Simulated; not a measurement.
Starting structure for a constructed model of the (111)B surface of zinc-blende GaSb, Sb-terminated, Ga trimer, 2x2 (bottom of the slab: 3 H on 4 bottom sites).

```
CELL_PARAMETERS angstrom
      8.78596     0.00000     0.00000
     -4.39298     7.60887     0.00000
      0.00000     0.00000    32.00000
ATOMIC_POSITIONS crystal
  Ga 0.33333 0.16667 0.30314
  Ga 0.83333 0.16667 0.30314
  Ga 0.33333 0.66667 0.30314
  Ga 0.83333 0.66667 0.30314
  Sb 0.16667 0.33333 0.33116
  Sb 0.66667 0.33333 0.33116
  Sb 0.16667 0.83333 0.33116
  Sb 0.66667 0.83333 0.33116
  Ga 0.16667 0.33333 0.41523
  Ga 0.66667 0.33333 0.41523
  Ga 0.16667 0.83333 0.41523
  Ga 0.66667 0.83333 0.41523
  Sb 0.00000 0.00000 0.44325
  Sb 0.50000 0.00000 0.44325
  Sb 0.00000 0.50000 0.44325
  Sb 0.50000 0.50000 0.44325
  Ga 0.00000 0.00000 0.52732
  Ga 0.50000 0.00000 0.52732
  Ga 0.00000 0.50000 0.52732
  Ga 0.50000 0.50000 0.52732
  Sb 0.33333 0.16667 0.55534
  Sb 0.83333 0.16667 0.55534
  Sb 0.33333 0.66667 0.55534
  Sb 0.83333 0.66667 0.55534
  Ga 0.33333 0.16667 0.63941
  Ga 0.83333 0.16667 0.63941
  Ga 0.33333 0.66667 0.63941
  Ga 0.83333 0.66667 0.63941
  Sb 0.16667 0.33333 0.66743
  Sb 0.66667 0.33333 0.66743
  Sb 0.16667 0.83333 0.66743
  Sb 0.66667 0.83333 0.66743
  H  0.33333 0.16667 0.25345
  H  0.83333 0.16667 0.25345
  H  0.33333 0.66667 0.25345
  Ga 0.24076 0.25924 0.74655
  Ga 0.24076 0.98152 0.74655
  Ga 0.51848 0.25924 0.74655
```

Level of theory: PBE (plane waves to 420 eV, PAW).

Model: 38-atom slab, 15.8 Å thick at the start with caps and adatoms, 3x3x1 mesh, Fermi-Dirac 0.025 eV, dipole correction, 8 atoms held, the rest relaxed; symmetry of the start imposed; no spin, no spin-orbit, no U. Held atoms (counted from 1): 9, 10, 11, 12, 13, 14, 15, 16.

**Question.** Which atoms move most when this structure relaxes, how far, and what energy is gained?

**Answer.** the energy falls by 2.00 eV; 6 Ga–Sb bonds formed; 3 Ga–Ga bonds broke. It is one candidate, not shown to be the stable structure of the face. Moves over a fifth of the largest (Å, atoms counted from 1):

```tsv
atom	Δx	Δy	Δz
Ga37	2.21	-2.48	-0.56
Ga38	3.26	-0.67	-0.56
Ga36	1.16	-0.67	-0.56
```

Path of the relaxation:

| step | E − E_final (eV) |
|---|---|
| 1 | 1.999 |
| 5 | 1.056 |
| 10 | 0.672 |
| 14 | 0.430 |
| 19 | 0.227 |
| 23 | 0.177 |
| 28 | 0.023 |
| 32 | 0.000 |
